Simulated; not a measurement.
(MgSe)7/(KF)7 rock salt (110) superlattice on KF, space group Pmmm.

The geometry comes from a PBE relaxation.

```
CELL_PARAMETERS angstrom
      3.83252     0.00000     0.00000
      0.00000     5.42000     0.00000
      0.00000     0.00000    27.43896
ATOMIC_POSITIONS crystal
  Mg 0.00000 0.00000 0.00350
  Se 0.00000 0.50000 0.00578
  Mg 0.50000 0.50000 0.07334
  Se 0.50000 0.00000 0.07282
  Mg 0.00000 0.00000 0.14581
  Se 0.00000 0.50000 0.14607
  Mg 0.50000 0.50000 0.21727
  Se 0.50000 0.00000 0.21727
  Mg 0.00000 0.00000 0.28872
  Se 0.00000 0.50000 0.28847
  Mg 0.50000 0.50000 0.36120
  Se 0.50000 0.00000 0.36172
  Mg 0.00000 0.00000 0.43104
  Se 0.00000 0.50000 0.42875
  K  0.50000 0.50000 0.51491
  F  0.50000 0.00000 0.49579
  K  0.00000 0.00000 0.57378
  F  0.00000 0.50000 0.58243
  K  0.50000 0.50000 0.64899
  F  0.50000 0.00000 0.64516
  K  0.00000 0.00000 0.71727
  F  0.00000 0.50000 0.71727
  K  0.50000 0.50000 0.78555
  F  0.50000 0.00000 0.78937
  K  0.00000 0.00000 0.86076
  F  0.00000 0.50000 0.85210
  K  0.50000 0.50000 0.91963
  F  0.50000 0.00000 0.93875
```

Method: HSE06 (plane waves to 420 eV, PAW). Spin–orbit coupling is left out. Its k-point mesh 5×3×1, Fermi–Dirac width 0.01 eV. HSE06 ran on meshes of its own (5×3×1); its edges and gaps are taken over the mesh and over extra points off it, mostly where PBE has its edges.

Question: List the levels next to the gap at (0.000, 0.000, 0.500) of this cell's own (folded) zone, from the top of the valence band (the table ends after a fixed count of bands, which can cut a degenerate set).

Answer: 
```tsv
band	E − E_v (eV)
v4	-0.409
v3	-0.202
v2	-0.036
v1	0.000
c1	2.485
c2	2.664
c3	3.054
c4	3.227
```
